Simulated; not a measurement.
The parent structure is BaO in the rock salt structure (space group Fm-3m, No. 225; a = 5.5736 Å).

Levels (PAW): PBE (420 eV, without spin-orbit coupling); r2SCAN (500 eV, no spin-orbit coupling); HSE06 (420 eV, spin-orbit coupling left out); PBE+SOC (420 eV, spin-orbit coupling included).

At the geometry relaxed with PBE, these levels gave the following band gaps, in shuffled order: (a) 3.37 eV, (b) 2.06 eV, (c) 2.43 eV, (d) 2.10 eV.

Match each gap to its level.

(a) HSE06; (b) PBE+SOC; (c) r2SCAN; (d) PBE.

Single points use the geometry relaxed with PBE. HSE06 was sampled on its mesh, a few special points and the semilocal edge points, so its gap is an upper bound. The spin-orbit shifts are approximate. No phonon test of stability was made.
